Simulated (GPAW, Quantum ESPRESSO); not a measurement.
A Quantum ESPRESSO input for a self-consistent single point of BaP3 (P1, 8 atoms in the cell) (DFT, PBEsol, plane waves, PseudoDojo standard norm-conserving (PBESOL) pseudopotentials):

```fortran
&control
    calculation = 'scf'
    prefix = 'bap3'
    outdir = './tmp/'
    pseudo_dir = './'
    tprnfor = .true.
    tstress = .true.
/
&system
    ibrav = 0
    nat = 8
    ntyp = 2
    ecutwfc = 60
    occupations = 'fixed'
    nbnd = 33
/
&electrons
    conv_thr = 1.0d-10
/
ATOMIC_SPECIES
Ba   137.3270  Ba.upf
P     30.9738  P.upf
CELL_PARAMETERS angstrom
   5.782024000    -3.789591000     0.000000000
   5.782024000     3.789591000     0.000000000
  -1.794478000     0.000000000     4.335186000
ATOMIC_POSITIONS angstrom
Ba    8.314991518   -0.016617356    2.971275792
Ba    1.466595186    0.042765534    1.328621794
P     5.045081117   -0.008890380    4.157248291
P     4.627054315    0.033170290    0.138829996
P     4.333701107    1.748396020    1.343925001
P     5.511959962   -1.765930458    3.156327541
P     5.481769980    1.766904383    3.022374629
P     4.297126814   -1.799798033    1.222140956
K_POINTS automatic
3 3 4  0 0 0
```

Task: Write the same calculation as an input for GPAW.

Result: One input that does it (others would too):

```python
from ase import Atoms
from ase.units import GPa
from gpaw import GPAW

atoms = Atoms(['Ba', 'Ba', 'P', 'P', 'P', 'P', 'P', 'P'],
              cell=[[5.782024, -3.789591, 0.000000],
                    [5.782024, 3.789591, 0.000000],
                    [-1.794478, 0.000000, 4.335186]],
              positions=[[8.314992, -0.016617, 2.971276],
                         [1.466595, 0.042766, 1.328622],
                         [5.045081, -0.008890, 4.157248],
                         [4.627054, 0.033170, 0.138830],
                         [4.333701, 1.748396, 1.343925],
                         [5.511960, -1.765930, 3.156328],
                         [5.481770, 1.766904, 3.022375],
                         [4.297127, -1.799798, 1.222141]],
              pbc=True)

calc = GPAW(mode={'name': 'pw', 'ecut': 550},
            xc='PBEsol',
            kpts={'size': (3, 3, 4), 'gamma': True},
            occupations={'name': 'fermi-dirac', 'width': 0.0},
            nbands=-6,
            convergence={'density': 1e-05, 'energy': 1e-05, 'bands': -4},
            symmetry={'symmorphic': False, 'tolerance': 0.0005},
            maxiter=120)

atoms.calc = calc

energy = atoms.get_potential_energy()
print('Energy (eV):', round(energy, 6))
forces = atoms.get_forces()
print('Forces (eV/Ang):')
print(forces.round(5))
stress = atoms.get_stress()
print('Stress (GPa, Voigt):', (stress / GPa).round(4))
```

Basis, cutoffs, solver keys and any potentials are the target program's own. This input uses DFT PBEsol, plane waves, GPAW PAW datasets PBEsol (made by gpaw-setup).

The starting cell comes from a database of computed structures (which also holds hypothetical and non-ambient phases and stackings), without a prior relaxation at this level. Its atoms were displaced at random from the sites of space group no. 12. For this run, on top of that: lattice scaled by 0.98.
